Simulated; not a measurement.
**A computed series for KCl: response to strain**

The reference is KCl in the rock salt structure (space group Fm-3m, No. 225; a = 6.243 Å). Axes: x, y, z lie along the cube axes.

Strains are applied to the cell and any free atomic positions relax; under biaxial strain the out-of-plane vector relaxes too.

Computed with Kohn–Sham DFT with the PBEsol functional, run with PAW and 420 eV plane waves, no spin-orbit coupling.

Notes on the quantities. energy relative to the base: free energy F; pressure: mean of the normal stresses, compression positive.

```json
[
 {"variant": "base", "energy relative to the base": "0 meV/atom", "pressure": "0.01 GPa", "out-of-plane strain": "–"},
 {"variant": "biaxial strain −3.00 %, plane normal [001], relaxed out of plane", "energy relative to the base": "+9.4 meV/atom", "pressure": "1.21 GPa", "out-of-plane strain": "+0.89 %"},
 {"variant": "biaxial strain −2.00 %, plane normal [001], relaxed out of plane", "energy relative to the base": "+4.0 meV/atom", "pressure": "?", "out-of-plane strain": "+0.60 %"},
 {"variant": "biaxial strain −1.50 %, plane normal [001], relaxed out of plane", "energy relative to the base": "+2.2 meV/atom", "pressure": "0.54 GPa", "out-of-plane strain": "+0.45 %"},
 {"variant": "biaxial strain −1.00 %, plane normal [001], relaxed out of plane", "energy relative to the base": "+1.0 meV/atom", "pressure": "0.35 GPa", "out-of-plane strain": "+0.31 %"},
 {"variant": "biaxial strain +0.50 %, plane normal [001], relaxed out of plane", "energy relative to the base": "+0.2 meV/atom", "pressure": "-0.15 GPa", "out-of-plane strain": "-0.12 %"},
 {"variant": "biaxial strain +1.00 %, plane normal [001], relaxed out of plane", "energy relative to the base": "+0.8 meV/atom", "pressure": "-0.29 GPa", "out-of-plane strain": "-0.26 %"},
 {"variant": "biaxial strain +1.50 %, plane normal [001], relaxed out of plane", "energy relative to the base": "+1.9 meV/atom", "pressure": "?", "out-of-plane strain": "-0.40 %"},
 {"variant": "biaxial strain +2.00 %, plane normal [001], relaxed out of plane", "energy relative to the base": "+3.2 meV/atom", "pressure": "-0.54 GPa", "out-of-plane strain": "-0.54 %"},
 {"variant": "biaxial strain +2.50 %, plane normal [001], relaxed out of plane", "energy relative to the base": "?", "pressure": "-0.65 GPa", "out-of-plane strain": "-0.68 %"}
]
```

Question: Some entries are withheld; estimate them.

Answer: 
- biaxial strain −2.00 %, plane normal [001], relaxed out of plane, pressure: 0.75 GPa
- biaxial strain +1.50 %, plane normal [001], relaxed out of plane, pressure: -0.42 GPa
- biaxial strain +2.50 %, plane normal [001], relaxed out of plane, energy relative to the base: +5.0 meV/atom

Stability against distortions was not tested.
